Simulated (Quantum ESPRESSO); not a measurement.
Worked example: self-consistent single point of La3Ag (P6_3/mmc, 8 atoms in the cell) in Quantum ESPRESSO

Method of the run: LDA (PZ), GBRV 1.5 ultrasoft (LDA) pseudopotentials (plane waves; Quantum ESPRESSO).

Input as run:

```fortran
&control
    calculation = 'scf'
    prefix = 'pwscf'
    outdir = './work'
    pseudo_dir = './'
    verbosity = 'high'
    tprnfor = .true.
    tstress = .true.
/
&system
    ibrav = 4
    A = 7.33244090
    C = 5.48761100
    nat = 8
    ntyp = 2
    ecutwfc = 40
    ecutrho = 320
    occupations = 'smearing'
    smearing = 'gaussian'
    degauss = 0.0073499
/
&electrons
    conv_thr = 1e-10
/
ATOMIC_SPECIES
La   138.9055  la_lda_v1.uspp.F.UPF
Ag   107.8682  ag_lda_v1.4.uspp.F.UPF
ATOMIC_POSITIONS crystal
La    0.35371000    0.17685500    0.75000000
La    0.64629000    0.82314500    0.25000000
La    0.17685500    0.35371000    0.25000000
La    0.82314500    0.64629000    0.75000000
La    0.82314500    0.17685500    0.75000000
La    0.17685500    0.82314500    0.25000000
Ag    0.66666667    0.33333333    0.25000000
Ag    0.33333333    0.66666667    0.75000000
K_POINTS automatic
3 3 4  0 0 0
```

Log, with long lists cut:

```
     G-vector sticks info
     --------------------
     sticks:   dense  smooth     PW     G-vecs:    dense   smooth      PW
     Sum        4243    2107    595               166769    58931    8945

     bravais-lattice index     =            4
     lattice parameter (alat)  =      13.8563  a.u.
     unit-cell volume          =    1724.2796 (a.u.)^3
     number of atoms/cell      =            8
     number of atomic types    =            2
     number of electrons       =       104.00
     number of Kohn-Sham states=           62
     kinetic-energy cutoff     =      40.0000  Ry
     charge density cutoff     =     320.0000  Ry
     scf convergence threshold =      1.0E-10
     mixing beta               =       0.7000
     number of iterations used =            8  plain     mixing
     Exchange-correlation=  SLA  PZ   NOGX NOGC
                           (   1   1   0   0   0   0   0)

     crystal axes: (cart. coord. in units of alat)
               a(1) = (   1.000000   0.000000   0.000000 )
               a(2) = (  -0.500000   0.866025   0.000000 )
               a(3) = (   0.000000   0.000000   0.748402 )

     reciprocal axes: (cart. coord. in units 2 pi/alat)
               b(1) = (  1.000000  0.577350 -0.000000 )
               b(2) = (  0.000000  1.154701  0.000000 )
               b(3) = (  0.000000 -0.000000  1.336181 )

     ./la_lda_v1.uspp.F.UPF
     Pseudo is Ultrasoft + core correction, Zval = 11.0
     Using radial grid of  995 points,  8 beta functions with:
     Q(r) pseudized with  8 coefficients,  rinner =    1.700   1.700   1.700
                                                       1.700   1.700   1.700
                                                       1.700

     ./ag_lda_v1.4.uspp.F.UPF
     Pseudo is Ultrasoft + core correction, Zval = 19.0
     Using radial grid of  887 points,  6 beta functions with:
     Q(r) pseudized with  6 coefficients,  rinner =    1.300   1.300   1.300
   [... lines left out ...]
         7        Ag     tau(   7) = (  0.6666667  0.3333333  0.2500000  )
         8        Ag     tau(   8) = (  0.3333333  0.6666667  0.7500000  )

     number of k points=     9  Gaussian smearing, width (Ry)=  0.0073
                       cart. coord. in units 2pi/alat
        k(    1) = (   0.0000000   0.0000000   0.0000000), wk =   0.0555556
        k(    2) = (   0.0000000   0.0000000   0.3340452), wk =   0.1111111
        k(    3) = (   0.0000000   0.0000000  -0.6680904), wk =   0.0555556
        k(    4) = (   0.0000000   0.3849002   0.0000000), wk =   0.3333333
        k(    5) = (   0.0000000   0.3849002   0.3340452), wk =   0.6666667
        k(    6) = (   0.0000000   0.3849002  -0.6680904), wk =   0.3333333
        k(    7) = (   0.3333333   0.5773503   0.0000000), wk =   0.1111111
        k(    8) = (   0.3333333   0.5773503   0.3340452), wk =   0.2222222
        k(    9) = (   0.3333333   0.5773503  -0.6680904), wk =   0.1111111

     Dense  grid:   166769 G-vectors     FFT dimensions: (  80,  80,  60)

     Smooth grid:    58931 G-vectors     FFT dimensions: (  60,  60,  48)

     Initial potential from superposition of free atoms

     starting charge     102.8280, renormalised to     104.0000

     negative rho (up, down):  5.006E-01 0.000E+00
     Self-consistent Calculation

     iteration #  1     ecut=    40.00 Ry     beta= 0.70
     Davidson diagonalization with overlap

---- Real-time Memory Report at c_bands before calling an iterative solver
          1530 MiB given to the printing process from OS
           177 MiB allocation reported by mallinfo(arena+hblkhd)
------------------
     ethr =  1.00E-02,  avg # of iterations =  2.0

     negative rho (up, down):  3.735E-01 0.000E+00

     total energy              =   -1199.90026991 Ry
     estimated scf accuracy    <       6.38651053 Ry

     iteration #  2     ecut=    40.00 Ry     beta= 0.70
     Davidson diagonalization with overlap

---- Real-time Memory Report at c_bands before calling an iterative solver
          1640 MiB given to the printing process from OS
           211 MiB allocation reported by mallinfo(arena+hblkhd)
------------------
     ethr =  6.14E-03,  avg # of iterations =  4.0

     negative rho (up, down):  3.910E-01 0.000E+00

     total energy              =   -1202.72675645 Ry
   [... lines left out ...]
     estimated scf accuracy    <       1.94107611 Ry

   [... 14 blocks of this kind left out ...]

     iteration # 18     ecut=    40.00 Ry     beta= 0.70
     Davidson diagonalization with overlap

---- Real-time Memory Report at c_bands before calling an iterative solver
          1669 MiB given to the printing process from OS
           240 MiB allocation reported by mallinfo(arena+hblkhd)
------------------
     ethr =  1.33E-12,  avg # of iterations =  5.1

     negative rho (up, down):  3.706E-01 0.000E+00

     total energy              =   -1204.66397653 Ry
     estimated scf accuracy    <          2.1E-10 Ry

     iteration # 19     ecut=    40.00 Ry     beta= 0.70
     Davidson diagonalization with overlap

---- Real-time Memory Report at c_bands before calling an iterative solver
          1669 MiB given to the printing process from OS
           240 MiB allocation reported by mallinfo(arena+hblkhd)
------------------
     ethr =  2.03E-13,  avg # of iterations =  4.7

     negative rho (up, down):  3.706E-01 0.000E+00
     End of self-consistent calculation

          k = 0.0000 0.0000 0.0000 (  7401 PWs)   bands (ev):

   -79.9137 -79.9136 -43.4861 -43.4857 -43.4135 -43.4135 -43.4134 -43.4134
   -21.3085 -21.0958 -21.0958 -21.0732 -20.9816 -20.9816  -5.7050  -5.4891
    -5.3132  -5.1275  -5.1275  -5.0103  -5.0103  -5.0053  -5.0053  -4.6740
    -4.4154  -4.4154  -4.2404  -4.2058  -4.2058  -4.1423  -4.1423  -4.0725
     7.4128   7.4346   7.4827   7.4827   7.4842   7.4842   7.6073   7.6073
     7.6123   7.6123   7.6469   8.7072  10.0482  10.2534  11.0115  11.0115
    11.0554  11.1684  11.1684  11.9934  11.9934  12.1867  12.2886  12.2886
    12.6409  13.1311  13.2158  13.2158  13.2733  13.2736

     occupation numbers
     1.0000   1.0000   1.0000   1.0000   1.0000   1.0000   1.0000   1.0000
     1.0000   1.0000   1.0000   1.0000   1.0000   1.0000   1.0000   1.0000
     1.0000   1.0000   1.0000   1.0000   1.0000   1.0000   1.0000   1.0000
     1.0000   1.0000   1.0000   1.0000   1.0000   1.0000   1.0000   1.0000
     1.0000   1.0000   1.0000   1.0000   1.0000   1.0000   1.0000   1.0000
     1.0000   1.0000   1.0000   1.0000   1.0000   1.0000   1.0000   1.0000
     1.0000   1.0000   1.0000   0.0001   0.0001   0.0000   0.0000   0.0000
     0.0000   0.0000   0.0000   0.0000   0.0000   0.0000

          k = 0.0000 0.0000 0.3340 (  7353 PWs)   bands (ev):

   -79.9137 -79.9136 -43.4859 -43.4859 -43.4133 -43.4133 -43.4133 -43.4133
   -21.2747 -21.1082 -21.0790 -21.0790 -20.9983 -20.9983  -5.6781  -5.5581
    -5.3487  -5.3487  -5.1784  -5.1784  -5.1325  -4.6535  -4.6535  -4.5917
    -4.4133  -4.3603  -4.3603  -4.2120  -4.2120  -4.1669  -4.1275  -4.1275
     7.3996   7.4032   7.4032   7.4309   7.5217   7.5217   7.5902   7.5902
     7.6484   7.6484   8.1434   8.5066   9.8146  10.6909  11.1899  11.2405
    11.2405  11.3359  11.3359  11.6958  11.6958  11.9886  12.0837  12.0837
    12.9412  12.9412  12.9629  13.0225  13.2061  13.3794

     occupation numbers
     1.0000   1.0000   1.0000   1.0000   1.0000   1.0000   1.0000   1.0000
     1.0000   1.0000   1.0000   1.0000   1.0000   1.0000   1.0000   1.0000
   [... lines left out ...]
     the Fermi energy is    11.7371 ev
!    total energy              =   -1204.66397653 Ry
   [... lines left out ...]
     hartree contribution      =     270.91480423 Ry
     xc contribution           =    -350.18211021 Ry
     ewald contribution        =    -666.19255007 Ry

     convergence has been achieved in  19 iterations

     negative rho (up, down):  3.706E-01 0.000E+00

     Forces acting on atoms (cartesian axes, Ry/au):

     atom    1 type  1   force =     0.00424506    0.00245088   -0.00000000
     atom    2 type  1   force =    -0.00424506   -0.00245088    0.00000000
     atom    3 type  1   force =     0.00000000    0.00490177    0.00000000
     atom    4 type  1   force =     0.00000000   -0.00490177   -0.00000000
     atom    5 type  1   force =    -0.00424506    0.00245088    0.00000000
     atom    6 type  1   force =     0.00424506   -0.00245088   -0.00000000
     atom    7 type  2   force =     0.00000000    0.00000000    0.00000000
     atom    8 type  2   force =    -0.00000000    0.00000000    0.00000000

     Total force =     0.012007     Total SCF correction =     0.000000

     negative rho (up, down):  3.706E-01 0.000E+00
          total   stress  (Ry/bohr**3)                   (kbar)     P=      -50.95
  -0.00032318   0.00000000   0.00000000          -47.54        0.00        0.00
   0.00000000  -0.00032318   0.00000000            0.00      -47.54        0.00
   0.00000000   0.00000000  -0.00039269            0.00        0.00      -57.77

   JOB DONE.
```

The run converged in 19 iterations.

The starting cell comes from a database of computed structures (which also holds hypothetical and non-ambient phases and stackings), without a prior relaxation at this level. Its lattice was rescaled by a random factor within 2.5 % of one. With a pressure of about -5 GPa the cell is away from its equilibrium volume at this level.

Cost on one core of a shared machine: roughly 6 min.
